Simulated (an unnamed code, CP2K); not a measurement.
An unnamed-code input for a self-consistent single point of Mg2Zn (P6_3/mmc, 6 atoms in the cell) (DFT, PBEsol, plane waves, PAW files made with PBE):

Unnamed-code input:
```yaml
crystal:
  lattice:
    - [3.08820000, 0.00000000, 0.00000000]
    - [-1.54410000, 2.67446000, 0.00000000]
    - [0.00000000, 0.00000000, 14.52655000]
  atoms:
    - { symbol: Mg, position: [0.33333300, 0.66666700, 0.40818000] }
    - { symbol: Mg, position: [0.66666700, 0.33333300, 0.59182000] }
    - { symbol: Mg, position: [0.66666700, 0.33333300, 0.90818000] }
    - { symbol: Mg, position: [0.33333300, 0.66666700, 0.09182000] }
    - { symbol: Zn, position: [0.66666700, 0.33333300, 0.25000000] }
    - { symbol: Zn, position: [0.33333300, 0.66666700, 0.75000000] }
kpoints:
  mp_grid: { grid: [10, 10, 2] }
hamiltonian:
  xc: pbesol
  pseudopotentials: { paw: { folder: ./paw }, kind: paw }
scf:
  occupations: { method: gaussian, width: 0.136 eV }
output:
  forces: true
  eigenvalues: true
  stress: true
```

Translate this input to CP2K.

This is the input that was run; spellings and numerical settings could be chosen otherwise.

```
&GLOBAL
  PROJECT mg2zn
  RUN_TYPE ENERGY_FORCE
  PRINT_LEVEL MEDIUM
&END GLOBAL
&FORCE_EVAL
  METHOD Quickstep
  STRESS_TENSOR ANALYTICAL
  &DFT
    BASIS_SET_FILE_NAME BASIS_MOLOPT
    POTENTIAL_FILE_NAME GTH_POTENTIALS
    &QS
      METHOD GPW
      EPS_DEFAULT 1E-10
    &END QS
    &MGRID
      CUTOFF 1000
      REL_CUTOFF 50
      NGRIDS 5
    &END MGRID
    &SCF
      SCF_GUESS ATOMIC
      EPS_SCF 1E-6
      MAX_SCF 100
      ADDED_MOS 11
      &DIAGONALIZATION
        ALGORITHM STANDARD
      &END DIAGONALIZATION
      &MIXING
        METHOD BROYDEN_MIXING
        ALPHA 0.3
        NBUFFER 12
        BETA 1
      &END MIXING
      &SMEAR ON
        METHOD GAUSSIAN
        SIGMA [eV] 0.136
      &END SMEAR
    &END SCF
    &KPOINTS
      SCHEME MONKHORST-PACK 10 10 2
      GAMMA_CENTERED T
    &END KPOINTS
    &XC
      &XC_FUNCTIONAL
        &PBE
          PARAMETRIZATION PBESOL
        &END PBE
      &END XC_FUNCTIONAL
    &END XC
    &PRINT
      &MO
        EIGENVALUES T
        OCCUPATION_NUMBERS T
        NDIGITS 8
        FILENAME mo
        &EACH
          QS_SCF 0
        &END EACH
        ADD_LAST NUMERIC
      &END MO
      &MULLIKEN ON
      &END MULLIKEN
    &END PRINT
  &END DFT
  &SUBSYS
    &CELL
      A 3.08820000 0.00000000 0.00000000
      B -1.54410000 2.67446000 0.00000000
      C 0.00000000 0.00000000 14.52655000
      PERIODIC XYZ
    &END CELL
    &COORD
      SCALED
      Mg       0.33333300     0.66666700     0.40818000
      Mg       0.66666700     0.33333300     0.59182000
      Mg       0.66666700     0.33333300     0.90818000
      Mg       0.33333300     0.66666700     0.09182000
      Zn       0.66666700     0.33333300     0.25000000
      Zn       0.33333300     0.66666700     0.75000000
    &END COORD
    &KIND Mg
      BASIS_SET DZVP-MOLOPT-SR-GTH-q10
      POTENTIAL GTH-PBE-q10
    &END KIND
    &KIND Zn
      BASIS_SET DZVP-MOLOPT-SR-GTH-q12
      POTENTIAL GTH-PBE-q12
    &END KIND
  &END SUBSYS
  &PRINT
    &FORCES ON
    &END FORCES
    &STRESS_TENSOR ON
    &END STRESS_TENSOR
  &END PRINT
&END FORCE_EVAL
```

Basis settings and potentials, where a program has them, do not carry over. This input uses DFT PBEsol, GPW, DZVP-MOLOPT-SR-GTH basis, GTH-PBE potentials (GTH_POTENTIALS).

The starting cell comes from a database of computed structures (which also holds hypothetical and non-ambient phases and stackings), without a prior relaxation at this level.
